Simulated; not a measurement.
Consider SrO in the rock salt structure (space group Fm-3m, No. 225; a = 5.195 Å). Axes: x, y, z lie along the cube axes.

The values are results of plane-wave PAW DFT at the PBE level (unnamed code 420 eV), no SOC, not measurements.

Base values:

The band gap is 3.33 eV.

It is then changed as follows: biaxial strain +0.50 %, plane normal [001], relaxed out of plane (Cartesian); in-plane vectors clamped, the third vector and the atoms free.

Problem. What happens to the in-plane stress, band gap, out-of-plane strain and energy relative to the base?

Solution. The mean in-plane stress (compression positive) is -0.9 GPa; the band gap shrinks by 0.032 eV, from 3.33 eV to 3.29 eV; the out-of-plane strain comes out as -0.28 %; the energy grows by 0.5 meV/atom.

No phonon test of stability was made.
